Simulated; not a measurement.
Surface: Si(100) 2x1 dimer surface, one row of 4 dimers, 5 layers, bottom layer H-capped and fixed, every top atom capped by H; cell 7.7 x 15.3 Å; two neighbouring H replaced by OH; about 5 Å thick over the host's atoms, 24 atoms held; the lower dihydride is canted and the layers over it are shifted sideways by a few tenths of an Å, alike in all states. Computed with PBE-D3(BJ) (plane waves to 420 eV, PAW). k mesh 2 x 1 x 1. The slab states were run without spin polarisation. Slab thickness, cell and mesh are as stated and are not converged limits. No zero-point or entropy terms are included. Each state was relaxed from one prepared geometry.

End state of this step: H2O attacks the fragment of TMA (twice exchanged) and alkane forms. Atoms near the product:

| atom | x (Å) | y (Å) | z (Å) |
|---|---|---|---|
| Si(34) | 4.168 | 8.301 | 7.696 |
| Si(35) | 4.076 | 12.141 | 7.591 |
| H(60) | 8.818 | 12.145 | 8.998 |
| H(61) | 4.603 | 12.136 | 8.999 |
| O(62) | 5.169 | 8.262 | 9.018 |
| O(64) | 8.253 | 8.248 | 9.024 |
| Al(a0) | 6.706 | 8.005 | 9.734 |
| C(a9) | 6.800 | 10.549 | 10.801 |
| H(a10) | 6.550 | 10.436 | 9.735 |
| H(a11) | 6.129 | 11.316 | 11.204 |
| H(a12) | 7.846 | 10.854 | 10.892 |
| O(c0) | 6.638 | 7.132 | 11.200 |
| H(c1) | 6.633 | 9.635 | 11.396 |
| H(c2) | 7.458 | 6.814 | 11.598 |

Problem. What energy does it take to move CH4 into the gas, one a cell, with the surface relaxed behind it, and what are its closest contacts before it leaves?

Solution. 0.23 eV. Its closest contacts to the rest of the cell: H(c1)...Al(a0) 2.33 Å, H(a10)...Al(a0) 2.44 Å, H(a12)...H(60) 2.49 Å.

Here TMA is trimethylaluminium monomer, Al(CH3)3.
